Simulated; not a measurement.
Given:

```xyz
2
Lattice="-0.0518 2.8641 2.8641 2.8641 -0.0518 2.8641 2.8122 2.8122 0.0000" Properties=species:S:1:pos:R:3 pbc="T T T"
As     4.2183     4.2183     4.2815
Al     0.0000     0.0000     0.0146
```

No spin polarisation.

Method: PBE (PAW, no SOC), earlier PAW set. Settings: 10×10×10 k-points, 0.05 eV Fermi–Dirac smearing.

Task: Predict the valence-band top at Γ (three highest levels, from the VBM).

Result: 0.00, -0.16, -0.28 eV.

Task: Estimate the smallest direct gap.

Result: 1.60 eV.

Task: What pressure (mean of the normal stresses, compression positive) does the calculation give?

Result: 0.02 GPa.

Task: Estimate the gap character.

Result: Indirect, Γ → X.

The cells carry an imposed strain or load. Whether these cells are dynamically stable was not tested. The cell was made from AlAs in the zinc blende structure (space group F-43m, No. 216) by this change: tensor shear ε_xy = −1.81 %.
